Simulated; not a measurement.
(CsPbBr3)8/(CsSnBr3)1 cubic perovskite (001) superlattice on CsSnBr3 (CsPbBr3 and CsSnBr3 held in this type, which need not be the stable form; untilted and non-polar, as the cell's symmetry holds it, where a distortion can lie lower)

A (001) superlattice of 8 unit cells of CsPbBr3 and 1 of CsSnBr3 (both in the cubic perovskite type), in-plane lattice that of CsSnBr3; the cell holds Cs9Br27Pb8Sn1 (CsPbBr3 and CsSnBr3 held in this type, which need not be the stable form; untilted and non-polar, as the cell's symmetry holds it, where a distortion can lie lower).

Calculation: PBE (plane waves to 420 eV, PAW). No spin–orbit coupling; in lead halide perovskites it lowers the conduction-band edge strongly, so the gap with it would be much smaller than the one below. Its k-point mesh 5×5×1, Fermi–Dirac width 0.01 eV.

| Property | Result |
|---|---|
| period | 54.20 Å |
| in-plane lattice vector | 5.890 Å |
| strain of bulk CsPbBr3 held on this lattice, in plane and along the normal | -1.83 %, then +0.56 % |
| PBE gap of the superlattice over the mesh and listed points off it | 1.29 eV |

```yaml
crystal:
  lattice:
    - [5.89000, 0.00000, 0.00000]
    - [0.00000, 5.89000, 0.00000]
    - [0.00000, 0.00000, 54.19880]
  atoms:
    - { symbol: Cs, position: [0.00000, 0.00000, 0.00019] }
    - { symbol: Br, position: [0.50000, 0.50000, 0.00027] }
    - { symbol: Pb, position: [0.50000, 0.50000, 0.05611] }
    - { symbol: Br, position: [0.50000, 0.00000, 0.05603] }
    - { symbol: Br, position: [0.00000, 0.50000, 0.05603] }
    - { symbol: Cs, position: [0.00000, 0.00000, 0.11174] }
    - { symbol: Br, position: [0.50000, 0.50000, 0.11178] }
    - { symbol: Pb, position: [0.50000, 0.50000, 0.16748] }
    - { symbol: Br, position: [0.50000, 0.00000, 0.16744] }
    - { symbol: Br, position: [0.00000, 0.50000, 0.16744] }
    - { symbol: Cs, position: [0.00000, 0.00000, 0.22315] }
    - { symbol: Br, position: [0.50000, 0.50000, 0.22317] }
    - { symbol: Pb, position: [0.50000, 0.50000, 0.27887] }
    - { symbol: Br, position: [0.50000, 0.00000, 0.27885] }
    - { symbol: Br, position: [0.00000, 0.50000, 0.27885] }
    - { symbol: Cs, position: [0.00000, 0.00000, 0.33456] }
    - { symbol: Br, position: [0.50000, 0.50000, 0.33457] }
    - { symbol: Pb, position: [0.50000, 0.50000, 0.39027] }
    - { symbol: Br, position: [0.50000, 0.00000, 0.39026] }
    - { symbol: Br, position: [0.00000, 0.50000, 0.39026] }
    - { symbol: Cs, position: [0.00000, 0.00000, 0.44597] }
    - { symbol: Br, position: [0.50000, 0.50000, 0.44597] }
    - { symbol: Pb, position: [0.50000, 0.50000, 0.50167] }
    - { symbol: Br, position: [0.50000, 0.00000, 0.50168] }
    - { symbol: Br, position: [0.00000, 0.50000, 0.50168] }
    - { symbol: Cs, position: [0.00000, 0.00000, 0.55738] }
    - { symbol: Br, position: [0.50000, 0.50000, 0.55737] }
    - { symbol: Pb, position: [0.50000, 0.50000, 0.61307] }
    - { symbol: Br, position: [0.50000, 0.00000, 0.61309] }
    - { symbol: Br, position: [0.00000, 0.50000, 0.61309] }
    - { symbol: Cs, position: [0.00000, 0.00000, 0.66879] }
    - { symbol: Br, position: [0.50000, 0.50000, 0.66877] }
    - { symbol: Pb, position: [0.50000, 0.50000, 0.72446] }
    - { symbol: Br, position: [0.50000, 0.00000, 0.72449] }
    - { symbol: Br, position: [0.00000, 0.50000, 0.72449] }
    - { symbol: Cs, position: [0.00000, 0.00000, 0.78020] }
    - { symbol: Br, position: [0.50000, 0.50000, 0.78016] }
    - { symbol: Pb, position: [0.50000, 0.50000, 0.83583] }
    - { symbol: Br, position: [0.50000, 0.00000, 0.83590] }
    - { symbol: Br, position: [0.00000, 0.50000, 0.83590] }
    - { symbol: Cs, position: [0.00000, 0.00000, 0.89175] }
    - { symbol: Br, position: [0.50000, 0.50000, 0.89167] }
    - { symbol: Sn, position: [0.50000, 0.50000, 0.94597] }
    - { symbol: Br, position: [0.50000, 0.00000, 0.94597] }
    - { symbol: Br, position: [0.00000, 0.50000, 0.94597] }
```
